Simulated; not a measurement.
# Computed paths: interstitial Sb in zinc-blende AlSb, charge state -1

Defect migration in zinc-blende AlSb: interstitial Sb, charge state -1. Computed with PBE, PAW (plane waves to 420 eV).

Settings: 64 host sites, the relaxed PBE lattice, one k-point at (0.250, 0.250, 0.250), smearing 0.01 eV, spin-restricted, no image-charge correction. Static, classical nuclei. Spin-orbit coupling is left out. The charge state is imposed; whether it is stable for some Fermi level was not computed. Sites that were not tried may lie lower.

Barriers: single points on a 2×2×2 k-point mesh shifted by half a step at the bands' geometries (they differ from the bands' own by up to 0.25 eV, and are uncertain by about as much).

```
Route                                                                                                     Start site over the lowest site run (eV)  Hop (Å)  Forward barrier (eV)  Backward barrier (eV)                             Neighbours at the start                          Neighbours at the saddle  Saddle order  Forward, on the band's own sampling (eV)
--------------------------------------------------------------------------------------------------------  ----------------------------------------  -------  --------------------  ---------------------  --------------------------------------------------  ------------------------------------------------  ------------  ----------------------------------------
a concerted move, in which Sb travels most (a rearrangement that moves the defect's centre by under 1 Å)                                      0.01     2.20                  0.53                   0.55  Al at 2.56, 2 Al at 2.81; Sb at 2.87, Sb at 3.22 Å  Al at 2.57, Al at 2.78, Al at 2.91; Sb at 2.79 Å   not checked                                      0.29
```

Paths come from climbing-image nudged elastic band runs.   A further band (a concerted move, in which Sb travels most (a rearrangement that moves the defect's centre by under 1 Å), 2.21 Å) gave 0.29 eV forward on its own sampling, 0.56 eV above the lowest site run, but its equivalent ends differ in energy, so it is not taken as a result. 1 more band(s) gave no usable saddle point.
